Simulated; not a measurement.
## Response to strain in Mg2Ge

The reference is Mg$_{2}$Ge in the anti-fluorite structure (space group Fm-3m, No. 225; a = 6.286 Å). Axes: x, y, z lie along the cube axes.

Strains are applied to the cell and any free atomic positions relax.

All numbers come from LDA/PAW, spin-orbit coupling left out.

Notes on the quantities. energy relative to the base: free energy F; pressure: mean of the normal stresses, compression positive.

```json
[
 {"case": "base", "band gap": "0.10 eV", "energy relative to the base": "0 meV/atom", "pressure": "0.0 GPa", "shortest interatomic distance": "2.722 Å"},
 {"case": "tensor shear ε_xy = +1.14 %", "band gap": "zero", "energy relative to the base": "+1.6 meV/atom", "pressure": "0.0 GPa", "shortest interatomic distance": "2.705 Å"},
 {"case": "tensor shear ε_xy = +0.86 %", "band gap": "zero", "energy relative to the base": "+0.9 meV/atom", "pressure": "0.0 GPa", "shortest interatomic distance": "…"},
 {"case": "tensor shear ε_xy = +1.71 %", "band gap": "zero", "energy relative to the base": "+3.5 meV/atom", "pressure": "0.1 GPa", "shortest interatomic distance": "2.697 Å"},
 {"case": "tensor shear ε_xy = +2.00 %", "band gap": "zero", "energy relative to the base": "…", "pressure": "0.1 GPa", "shortest interatomic distance": "2.693 Å"},
 {"case": "tensor shear ε_xy = +1.43 %", "band gap": "zero", "energy relative to the base": "…", "pressure": "0.0 GPa", "shortest interatomic distance": "2.701 Å"},
 {"case": "tensor shear ε_xy = +0.57 %", "band gap": "0.06 eV", "energy relative to the base": "+0.4 meV/atom", "pressure": "0.01 GPa", "shortest interatomic distance": "…"}
]
```

Task: What belongs in the blanks?

Result: 
- tensor shear ε_xy = +0.86 %, shortest interatomic distance: 2.709 Å
- tensor shear ε_xy = +2.00 %, energy relative to the base: +4.8 meV/atom
- tensor shear ε_xy = +1.43 %, energy relative to the base: +2.4 meV/atom
- tensor shear ε_xy = +0.57 %, shortest interatomic distance: 2.714 Å

No phonon test of stability was made. The final runs are not spin-polarised. Gaps under 0.05 eV, about the width of the smearing, are given as zero. The zero or small gap of Mg2Ge can change with the level of theory.
